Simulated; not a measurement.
The parent structure is Ni in the fcc (Cu type) structure (space group Fm-3m, No. 225; a = 3.5184 Å; ferromagnetic).

(Cell as relaxed with PBE.)

Levels (PAW): PBE (420 eV, no spin-orbit coupling); PBEsol (420 eV, no spin-orbit coupling).

Each level relaxes its own structure.

| base | PBE | PBEsol |
|---|---|---|
| volume per atom | 10.89 Å³ | 10.38 Å³ |
| lattice parameter a | 3.518 Å | 3.463 Å |
| band gap | zero | zero |
| largest site moment | 0.67 μB | 0.65 μB |

Now apply this change: full substitution Ni → Fe; the structure is relaxed again.

| quantity | PBE | PBEsol |
|---|---|---|
| magnetic state | ferromagnetic | … |
| largest site moment | 2.62 μB | … |
| lattice parameter a | 3.637 Å | … |

### Question
What does PBEsol give?

### Answer

- magnetic state, PBEsol: non-magnetic
- largest site moment, PBEsol: 0.00 μB
- lattice parameter a, PBEsol: 3.405 Å

They disagree on the magnetic state; PBE's largest site moment lies 2.62 μB above PBEsol's; PBE's lattice parameter a lies 0.232 Å above PBEsol's (6.8 %). Neither level is exact; PBEsol is the comparison here, not a measurement.

The magnetic state is the one reached from the starting moments; the real material's order can differ, and small cells can't hold many antiferromagnetic ones. No phonon test of stability was made. Starting moments died away, wholly or in part, for Ni → Fe; another magnetic solution may exist. Spin-polarised in the final run: PBE Fe, PBE base and PBEsol base; the other runs are not. This is not the structure that Fe has at room temperature and ambient pressure.
